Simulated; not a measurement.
# (AlAs)4/(InAs)5 zinc blende (111) superlattice on InP

A (111) superlattice of 4 double layers of AlAs and 5 of InAs (both in the zinc blende type), in-plane lattice that of InP; the cell holds Al4As9In5.

Methods: PBE (plane waves to 420 eV, PAW); HSE06 (plane waves to 420 eV, PAW); HSE06 with spin-orbit coupling (plane waves to 420 eV, PAW). Geometries and values that name no level are of the first. Values not marked SOC have no spin–orbit coupling; PBE gaps are too small against experiment. Its k-point mesh 9×9×1, Fermi–Dirac width 0.01 eV. HSE06 ran on meshes of its own (6×6×1); its edges and gaps are taken over the mesh and over extra points off it, mostly where PBE has its edges.

| Property | Result |
|---|---|
| period | 31.22 Å |
| in-plane lattice vector | 4.214 Å |
| strain of bulk AlAs held on this lattice, in plane and along the normal | +4.04 %, then -1.83 % |
| strain of bulk InAs held on this lattice, in plane and along the normal | -3.66 %, then +2.19 % |
| PBE gap of the superlattice over the mesh and listed points off it | under 0.05 eV |
| slope of the mean potential energy in AlAs | -1.0 MV/cm × e |
| slope of the mean potential energy in InAs | +0.6 MV/cm × e |
| HSE06 gap of the superlattice over the mesh and listed points off it | 0.70 eV |
| HSE06+SOC gap of the superlattice over the mesh and listed points off it | 0.57 eV |

```xyz
18
Lattice="4.2144 0.0000 0.0000 -2.1072 3.6497 0.0000 0.0000 0.0000 31.2162" Properties=species:S:1:pos:R:3 pbc="T T T"
Al     0.0000     0.0000    -0.1056
As     0.0000     0.0000     2.3826
Al     0.0000     2.4332     3.1451
As     0.0000     2.4332     5.6314
Al     2.1072     1.2166     6.3939
As     2.1072     1.2166     8.8814
Al     0.0000     0.0000     9.6373
As     0.0000     0.0000    12.1084
In     0.0000     2.4332    13.0894
As     0.0000     2.4332    15.7495
In     2.1072     1.2166    16.7329
As     2.1072     1.2166    19.3965
In     0.0000     0.0000    20.3819
As     0.0000     0.0000    23.0453
In     0.0000     2.4332    24.0310
As     0.0000     2.4332    26.6935
In     2.1072     1.2166    27.6803
As     2.1072     1.2166    30.3601
```
